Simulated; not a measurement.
# Unnamed-code run on CaSnF4 (P4/mmm, 6 atoms in the cell): self-consistent single point

Method: LDA (PW92), PAW files made with PBE (plane waves; the unnamed code).

Input:

Unnamed-code input:
```yaml
# CaSnF4
crystal:
  lattice:
    - [4.004550, 0.000000, 0.000000]
    - [0.000000, 4.004550, 0.000000]
    - [0.000000, 0.000000, 5.780470]
  atoms:
    - { symbol: Ca, position_ang: [0.000000, 0.000000, 2.890235] }
    - { symbol: Sn, position_ang: [2.002275, 2.002275, 0.000000] }
    - { symbol: F, position_ang: [2.002275, 0.000000, 1.536102] }
    - { symbol: F, position_ang: [2.002275, 0.000000, 4.244368] }
    - { symbol: F, position_ang: [0.000000, 2.002275, 1.536102] }
    - { symbol: F, position_ang: [0.000000, 2.002275, 4.244368] }
basis:
  ecutwfc: 420.0
kpoints:
  mp_grid: { grid: [8, 8, 5] }
hamiltonian:
  xc: lda
  pseudopotentials: { paw: { folder: ./paw }, kind: paw }
scf:
  occupations: { method: fermi_dirac, width: 0.01 }
output:
  forces: true
  eigenvalues: true
  stress: true
```

Output (repeated stretches shortened):

```
WARN dft: RAYON_NUM_THREADS=1 ignored (pool sized by the plan → 1); use --threads N
Pseudopotentials: kind: paw
Pseudopotential: Ca, paw, valence charge 10
Pseudopotential: Sn, paw, valence charge 14
Pseudopotential: F, paw, valence charge 7
Crystal: 6 atoms, lattice volume = 92.698 Å³
Basis set: ecut = 420 eV, 1835 PW (Γ)
Bands: 32, of which v1, the nominal top of the filled ones, is band 26 counted from 1 (25 counted from 0)
Symmetry: 16 space group operations
Space group: P4/mmm (ITA 123), of the structure as read, at distance tolerance 4.5e-5 Å
k-points: 45 of 320
PAW frozen core: Ca, regenerated for the run's functional, and the local potential with it
PAW frozen core: Sn, regenerated for the run's functional, and the local potential with it
PAW frozen core: F, regenerated for the run's functional, and the local potential with it
Initial density: superposition of atomic densities (chi_scale 0.1, normalization cell, long waves kept (reshape's long-wave potential 0.05 eV rms))
Initial wavefunctions: pseudopotential atomic-orbital guess
Eigensolver: davidson
Functional: x = slater, c = lda
SCF iter   1: F=—  HF=-10840.557677 eV  |F-HF|=—  |Δ(HF+E_count)|=         —  Δρ=1.60e-1  dr2=2.24e1  ethr=3.10e-3  ⟨swp⟩=9.6  Hψ=7769  notcnv=0
all-band conjugate gradients solve this SCF's bands
preconditioner: auto → Resta (q_TF=auto, 2.478 Å⁻¹)
SCF iter   2: F=—  HF=-10835.307030 eV  |F-HF|=—  |Δ(HF+E_count)|=    5.25e0  Δρ=6.65e-2  dr2=2.72e0  ethr=3.10e-3  ⟨swp⟩=4.0  Hψ=3624  notcnv=0  defer=59
SCF iter   3: F=—  HF=-10834.662202 eV  |F-HF|=—  |Δ(HF+E_count)|=   6.45e-1  Δρ=1.90e-2  dr2=5.44e-1  ethr=3.10e-3  ⟨swp⟩=2.1  Hψ=2710  notcnv=0  defer=55
SCF iter   4: F=—  HF=-10834.468266 eV  |F-HF|=—  |Δ(HF+E_count)|=   1.94e-1  Δρ=5.82e-3  dr2=6.13e-2  ethr=1.05e-3  ⟨swp⟩=3.2  Hψ=3143  notcnv=0  defer=51
SCF iter   5: F=—  HF=-10834.447664 eV  |F-HF|=—  |Δ(HF+E_count)|=   2.06e-2  Δρ=1.37e-3  dr2=2.26e-3  ethr=1.18e-4  ⟨swp⟩=3.3  Hψ=3006  notcnv=0  defer=51
SCF iter   6: F=—  HF=-10834.448616 eV  |F-HF|=—  |Δ(HF+E_count)|=   9.52e-4  Δρ=3.29e-4  dr2=1.15e-4  ethr=4.34e-6  ⟨swp⟩=3.0  Hψ=2272  notcnv=0  defer=51
SCF iter   7: F=—  HF=-10834.448673 eV  |F-HF|=—  |Δ(HF+E_count)|=   5.75e-5  Δρ=1.14e-4  dr2=1.39e-5  ethr=2.21e-7  ⟨swp⟩=2.0  Hψ=2470  notcnv=0  defer=51
SCF iter   8: F=—  HF=-10834.448680 eV  |F-HF|=—  |Δ(HF+E_count)|=   6.49e-6  Δρ=1.80e-5  dr2=4.63e-7  ethr=2.67e-8  ⟨swp⟩=2.4  Hψ=2462  notcnv=0  defer=51
SCF iter   9: F=-10834.448680 eV  HF=-10834.448680 eV  |F-HF|=2.71e-8  |Δ(HF+E_count)|=   1.57e-7  Δρ=5.27e-6  dr2=3.69e-8  ethr=1.92e-10  ⟨swp⟩=11.7  Hψ=6964  notcnv=0
SCF 1 converged in 9 iterations: F = -10834.448680 eV  dr2 = 3.69e-8
SCF converged after 9 iterations
Free energy (F): -10834.448680 eV
Harris-Foulkes:  -10834.448680 eV  (|F-HF|=2.71e-8)
Internal energy: -10834.448680 eV  (E = F + TS)
E sigma→0 (E₀):  -10834.448680 eV
Fermi energy:    6.581949 eV
--- Per-component energies (eV) ---
  E_band       = -393.649089
  E_kinetic    = 1202.141654
  E_local      = -4092.197530  (includes V_loc(G=0)·N_el)
  E_nonlocal   = 599.425660
  E_hartree    = 1606.798941
  E_xc         = -552.612535
  E_vxc        = -629.179826  (∫ρ·V_xc dr)
  E_paw        = -5811.504145  (= ΣΔE_a)
  E_vpaw       = -687.434000  (= ΣTr[D̂ρ^β])
  E_aug_tail   = 0.003050  (compensation charges beyond the density's cutoff)
  E_ewald      = -3787.664839
  E_core_change = 1.161064  (= ΣΔE_core)
  E_smearing   = -0.000000  (= −TS)
  E_closure    = 0.000000  (closes the sum)
  Σ components = -10834.448680   (vs F -10834.448680, Δ=0.00e0)
--- Forces (eV/Å), atoms counted from 1 ---
  atom   1  Ca     0.00000000     0.00000000     0.00000000
  atom   2  Sn     0.00000000     0.00000000     0.00000000
  atom   3  F      0.00000000     0.00000000    -0.02673943
  atom   4  F      0.00000000     0.00000000     0.02673943
  atom   5  F      0.00000000     0.00000000    -0.02673943
  atom   6  F      0.00000000     0.00000000     0.02673943
  max |Σ_I F_I| component: 1.04e-17 eV/Å
--- Stress (GPa, compression-positive) ---
       -7.060395       0.000000       0.000000
        0.000000      -7.060395       0.000000
        0.000000       0.000000      -7.597785
  P = ⅓ Tr σ = -7.2395 GPa (-72.395 kbar)
  The stress holds the Pulay correction. Without it, at fixed plane waves, as pw.x and ABINIT print it: P = -7.6946 GPa
--- Band table (eV; the first three rows and the last of 45) ---
  k-point 0: bands = ["-33.1100", "-16.8125", "-16.7899", "-16.4086", "-16.0472", "-14.9305", "-14.9232", "-14.9212", "-14.9212", "-14.7966", "-14.3486", "-14.3486", "-13.9936", "-1.4697", "0.6378", "0.6378", "0.9296", "0.9296", "0.9715", "2.0539", [...]
  k-point 1: bands = ["-33.1100", "-16.8746", "-16.7237", "-16.3785", "-16.0860", "-14.9305", "-14.9232", "-14.9217", "-14.9217", "-14.7883", "-14.3481", "-14.3481", "-14.0004", "-1.3403", "0.5831", "0.5831", "1.0014", "1.0014", "1.0768", "1.5236", [...]
  k-point 2: bands = ["-33.1100", "-16.9174", "-16.6744", "-16.2987", "-16.1795", "-14.9305", "-14.9232", "-14.9223", "-14.9223", "-14.7753", "-14.3473", "-14.3473", "-14.0115", "-1.0734", "0.5203", "0.5203", "0.8930", "1.0945", "1.0945", "1.3148", [...]
  k-point 44: bands = ["-33.0951", "-16.8493", "-16.8493", "-16.3753", "-16.3753", "-14.9482", "-14.9157", "-14.9104", "-14.8291", "-14.8291", "-14.4034", "-13.9189", "-13.9189", "-1.6858", "-0.2291", "0.4760", "0.8988", "1.0634", "1.0634", [...]
```

The run converged in 9 iterations.

The starting cell comes from a database of computed structures (which also holds hypothetical and non-ambient phases and stackings), without a prior relaxation at this level. With a pressure of about -7 GPa the cell is away from its equilibrium volume at this level. The unnamed code's pressure includes its estimate of the finite-basis (Pulay) stress. A band gap read from this run's k-points would be too large, since another mesh or the band path of this cell gives a smaller one.
